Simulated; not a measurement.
Al2Cu, response to strain

The parent structure is Al₂Cu (space group I4/mcm, No. 140; a = 6.059 Å, c = 4.874 Å). Axes: x, y, z lie along a, b, c of the conventional cell.

Strains are applied to the cell and any free atomic positions relax; under biaxial strain the out-of-plane vector relaxes too; under stress the whole cell relaxes.

Calculations: plane-wave PAW DFT at the PBE level (unnamed code 420 eV), no spin-orbit coupling, earlier PAW set.

Notes on the quantities. energy relative to the base: free energy F; pressure: mean of the normal stresses, compression positive.

```tsv
variant	energy relative to the base	shortest interatomic distance	pressure
base	0 meV/atom	2.437 Å	0.0 GPa
biaxial strain −1.52 %, plane normal [001], relaxed out of plane	+4.4 meV/atom	2.467 Å	2.1 GPa
biaxial strain +1.79 %, plane normal [001], relaxed out of plane	+5.8 meV/atom	2.406 Å	-2.1 GPa
isotropic strain +1.22 %	+6.0 meV/atom	2.467 Å	-3.3 GPa
isotropic strain +5.89 %	+118 meV/atom	2.581 Å	-11.5 GPa
uniaxial strain ε_yy = −0.84 %	+0.5 meV/atom	2.437 Å	0.9 GPa
uniaxial strain ε_zz = −2.70 %	+6.2 meV/atom	2.371 Å	2.9 GPa
uniaxial stress, 8 GPa compression along z	+15 meV/atom	2.329 Å	–
uniaxial stress, 0.5 GPa tension along x	+0.1 meV/atom	2.435 Å	–
```

A biaxial case was relaxed in a doubled cell and then solved in the primitive one. Without a gap, meshes like the base's 12×12×12 leave anisotropic stresses uncertain by several tenths of a GPa, and small strain energies with them. Beyond what the load breaks, stability against distortions was not tested. All final runs are without spin polarisation.
